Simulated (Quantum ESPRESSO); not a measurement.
Output of a Quantum ESPRESSO run (abridged):

```
     Message from routine setup:
     using ibrav=0 with symmetry is DISCOURAGED, use correct ibrav instead
     G-vector sticks info
     --------------------
     sticks:   dense  smooth     PW     G-vecs:    dense   smooth      PW
     Sum         535     535    163                32005    32005    5287

     bravais-lattice index     =            0
     lattice parameter (alat)  =       5.0830  a.u.
     unit-cell volume          =     365.9300 (a.u.)^3
     number of atoms/cell      =            4
     number of atomic types    =            1
     number of electrons       =        64.00
     number of Kohn-Sham states=           38
     kinetic-energy cutoff     =      75.0000  Ry
     charge density cutoff     =     300.0000  Ry
     scf convergence threshold =      1.0E-10
     mixing beta               =       0.7000
     number of iterations used =            8  plain     mixing
     Exchange-correlation= PBE
                           (   1   4   3   4   0   0   0)

     crystal axes: (cart. coord. in units of alat)
               a(1) = (   1.000000   0.000000   0.000000 )
               a(2) = (  -0.500000   0.866025   0.000000 )
               a(3) = (   0.000000   0.000000   3.217507 )

     reciprocal axes: (cart. coord. in units 2 pi/alat)
               b(1) = (  1.000000  0.577350 -0.000000 )
               b(2) = (  0.000000  1.154701  0.000000 )
               b(3) = (  0.000000 -0.000000  0.310800 )

     ./Os.upf
     Pseudo is Norm-conserving + core correction, Zval = 16.0
     Using radial grid of 1344 points,  8 beta functions with:

     atomic species   valence    mass     pseudopotential
     Os               16.00   190.23000     Os( 1.00)

     24 Sym. Ops., with inversion, found (12 have fractional translation)

   Cartesian axes

     site n.     atom                  positions (alat units)
         1        Os     tau(   1) = (   0.0000000   0.0000000   0.0000000  )
         2        Os     tau(   2) = (   0.0000000   0.0000000   1.6087533  )
         3        Os     tau(   3) = (  -0.0000000   0.5773503   0.8043766  )
         4        Os     tau(   4) = (   0.5000000   0.2886751   2.4131299  )

     number of k points=    24  Marzari-Vanderbilt smearing, width (Ry)=  0.0100
                       cart. coord. in units 2pi/alat
        k(    1) = (   0.0000000   0.0000000   0.0000000), wk =   0.0082305
        k(    2) = (   0.0000000   0.0000000   0.1035999), wk =   0.0164609
        k(    3) = (   0.0000000   0.1283001   0.0000000), wk =   0.0493827
   [... 21 lines left out ...]

     Dense  grid:    32005 G-vectors     FFT dimensions: (  30,  30,  96)

     Initial potential from superposition of free atoms

     starting charge      63.9991, renormalised to      64.0000

     Self-consistent Calculation

     iteration #  1     ecut=    75.00 Ry     beta= 0.70
     Davidson diagonalization with overlap
     ethr =  1.00E-02,  avg # of iterations =  2.9

     Threshold (ethr) on eigenvalues was too large:
     Diagonalizing with lowered threshold

     Davidson diagonalization with overlap
     ethr =  1.31E-04,  avg # of iterations =  4.1

     total energy              =    -809.44789382 Ry
     estimated scf accuracy    <       0.11155226 Ry

     iteration #  2     ecut=    75.00 Ry     beta= 0.70
     Davidson diagonalization with overlap
     ethr =  1.74E-04,  avg # of iterations =  2.2

     total energy              =    -809.47599557 Ry
     estimated scf accuracy    <       0.00821401 Ry

     iteration #  3     ecut=    75.00 Ry     beta= 0.70
     Davidson diagonalization with overlap
     ethr =  1.28E-05,  avg # of iterations =  2.1

     total energy              =    -809.47687264 Ry
     estimated scf accuracy    <       0.00173078 Ry

   [... 6 blocks of this kind left out ...]

     iteration # 10     ecut=    75.00 Ry     beta= 0.70
     Davidson diagonalization with overlap
     ethr =  3.20E-12,  avg # of iterations =  1.6

     total energy              =    -809.47782926 Ry
     estimated scf accuracy    <          2.4E-10 Ry

     iteration # 11     ecut=    75.00 Ry     beta= 0.70
     Davidson diagonalization with overlap
     ethr =  3.72E-13,  avg # of iterations =  3.2

     End of self-consistent calculation

          k = 0.0000 0.0000 0.0000 (  3951 PWs)   bands (ev):

   -59.5243 -59.4670 -59.4583 -59.4006 -19.5192 -18.9339 -18.8981 -18.4904
   -18.4904 -18.4057 -18.4057 -18.3981 -18.3981 -18.3121 -18.3121 -18.2738
    16.0092  18.4225  18.4359  19.1284  23.3767  23.4109  23.7597  23.7597
    23.8279  23.8279  24.1320  24.4545  24.4545  24.6207  24.6207  26.3564
    26.3564  27.0544  27.2589  27.2589  28.2281  28.2281

          k = 0.0000 0.0000 0.1036 (  3951 PWs)   bands (ev):

   -59.5161 -59.4938 -59.4315 -59.4089 -19.4405 -19.2225 -18.5998 -18.4787
   -18.4787 -18.4464 -18.4464 -18.3623 -18.3570 -18.3570 -18.3242 -18.3242
    16.3553  17.2915  19.0806  19.1599  23.4984  23.8760  23.8760  23.9250
    23.9532  23.9532  24.2719  24.2719  24.3179  24.4016  24.4016  26.0500
    26.6504  26.6504  27.1086  27.1086  28.5405  28.5405

   [... 22 blocks of this kind left out ...]

     the Fermi energy is    27.2637 ev

!    total energy              =    -809.47782926 Ry
     estimated scf accuracy    <          7.6E-12 Ry
     smearing contrib. (-TS)   =      -0.00014409 Ry
     internal energy E=F+TS    =    -809.47768517 Ry

     The total energy is F=E-TS. E is the sum of the following terms:
     one-electron contribution =     -75.39566332 Ry
     hartree contribution      =      87.77606965 Ry
     xc contribution           =    -165.50595873 Ry
     ewald contribution        =    -656.35213277 Ry

     convergence has been achieved in  11 iterations

     Forces acting on atoms (cartesian axes, Ry/au):

     atom    1 type  1   force =     0.00000000    0.00000000    0.00000000
   [... zero for the other atoms too ...]

     Total force =     0.000000     Total SCF correction =     0.000000

          total   stress  (Ry/bohr**3)                   (kbar)     P=      242.60
   0.00165372  -0.00000000   0.00000000          243.27       -0.00        0.00
  -0.00000000   0.00165372   0.00000000           -0.00      243.27        0.00
   0.00000000  -0.00000000   0.00164007            0.00       -0.00      241.26

   JOB DONE.
```

Reconstruct the input of this run.

Other spellings and defaults could give the same log, and not every line can be read from it. The input that was run (DFT, PBE, plane waves, PseudoDojo standard norm-conserving (PBE) pseudopotentials):

```fortran
&CONTROL
   calculation = 'scf'
   prefix = 'Os'
   outdir = './tmp/'
   pseudo_dir = './'
   tprnfor = .true.
   tstress = .true.
/
&SYSTEM
   ibrav = 0
   celldm(1) = 5.0829518139
   nat = 4
   ntyp = 1
   ecutwfc = 75
   occupations = 'smearing'
   smearing = 'cold'
   degauss = 0.0099958
/
&ELECTRONS
   conv_thr = 1e-10
/
ATOMIC_SPECIES
Os   190.2300  Os.upf
CELL_PARAMETERS {alat}
   1.0000000000     0.0000000000     0.0000000000
  -0.5000000000     0.8660254038     0.0000000000
   0.0000000000     0.0000000000     3.2175065304
ATOMIC_POSITIONS {crystal}
Os    0.0000000000    0.0000000000    0.0000000000
Os    0.0000000000    0.0000000000    0.5000000000
Os    0.3333333333    0.6666666667    0.2500000000
Os    0.6666666667    0.3333333333    0.7500000000
K_POINTS {automatic}
9 9 3  0 0 0
```

The starting cell was generated: these elements placed on a structure prototype, without a prior relaxation; it need not be a known phase or ordering of this composition. Its lattice was rescaled by a random factor within 2.5 % of one. Spin polarisation is off. With a pressure of about 24 GPa the cell is away from its equilibrium volume at this level.
